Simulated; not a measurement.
The reference is SrO in the rock salt structure (space group Fm-3m, No. 225; a = 5.1949 Å). Axes: x, y, z lie along the cube axes.

Calculations: PBE, no spin-orbit coupling.

Before the change:

| Property | Result |
|---|---|
| Band gap | 3.33 eV |
| Valence-band top at Γ | 0.00, 0.00, 0.00 eV |

Modification: tensor shear ε_xy = +1.43 % (engineering shear γ = 0.0286), atoms relaxed at fixed cell.

Question: Estimate the effect on the band gap and valence-band top at Γ.

Answer: The band gap shrinks by 0.04 eV to 3.29 eV; the valence-band top at Γ (three highest levels, from the VBM) changes from 0.00, 0.00, 0.00 eV to 0.00, -0.03, -0.06 eV.

The cells carry an imposed strain or load. Gaps are read on the SCF mesh and a high-symmetry path. No phonon test of stability was made.
